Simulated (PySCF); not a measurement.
PySCF 2.14.0, HF/def2-svp: perfluoro-THF (FC1(F)OC(F)(F)C(F)(F)C1(F)F), 13 atoms. The geometry is a generated start, not checked to be a minimum at this level.

```yaml
task: energy
method: hf
basis: def2-svp
mf.init_guess: minao (default)
mf.DIIS: CDIIS (default)
mf.diis_space: 8 (default)
mf.conv_tol: 1e-09 (default)
basis functions (base settings): 182
```

Hardware: Arm Neoverse V2, 96 cores on 1 socket, no SMT, 1 L3 cache group; 94 cores' worth of CPU time may be used.

Times are wall-clock medians of two to five runs, from launch to exit, with nothing else on the machine. Processes are pinned to neighbouring cores unless said otherwise. The times hold for this build (PyPI wheel: OpenMP (GNU), a bundled serial OpenBLAS 0.3.3 under its C layer, NumPy's threaded OpenBLAS held to generic ARMv8 kernels, libcint, Libxc). Scratch files lie in a memory file system.

All on 32 threads, 1 BLAS thread. Base settings, kept where nothing else is said: two_electron_scheme = exact four-centre integrals, mol.max_memory = 4000 MB, mf.direct_scf_tol = 1e-13 (default) (mf.with_df.grids_level_i, mf.with_df.grids_level_f not set). The candidates, on 32 cores each, agree within 1.0 meV/atom in energy:
A. mol.max_memory = 500 MB
B. two_electron_scheme = COSX exchange (sgx_fit, pjs) with fitted J, mf.with_df.grids_level_i = 1, mf.with_df.grids_level_f = 4
C. two_electron_scheme = COSX exchange (sgx_fit, pjs=False) with fitted J, mf.with_df.grids_level_i = 2 (default), mf.with_df.grids_level_f = 2 (default)
D. two_electron_scheme = COSX exchange (sgx_fit, pjs) with fitted J, mf.with_df.grids_level_i = 1, mf.with_df.grids_level_f = 1
E. two_electron_scheme = density fitting of J alone, exact K
F. two_electron_scheme = COSX exchange (sgx_fit, pjs) with fitted J, mf.with_df.grids_level_i = 2 (default), mf.with_df.grids_level_f = 2 (default)
G. the base settings
H. mol.max_memory = 500 MB, mf.direct_scf_tol = 1e-15

Task: Which would you take for the shortest time to solution?

Result: G (the base settings), 0.93 s. At the other end B takes 9.8× as long.

```
candidate  wall time            repeats  Fock builds (products with the orbital Hessian counted alike)
---------  ---------  -----------------  -------------------------------------------------------------
G             0.93 s  3 runs within 1 %                                                             12
E              1.3 s  3 runs within 1 %                                                             12
D              2.9 s  3 runs within 1 %                                                             12
F              4.7 s  3 runs within 1 %                                                             12
C              4.8 s  3 runs within 1 %                                                             12
A              7.4 s  3 runs within 1 %                                                             12
H              8.1 s  3 runs within 1 %                                                             12
B              9.1 s  3 runs within 2 %                                                             13
```

Launch, exit and the like take 0.41 s of the 0.93 s.
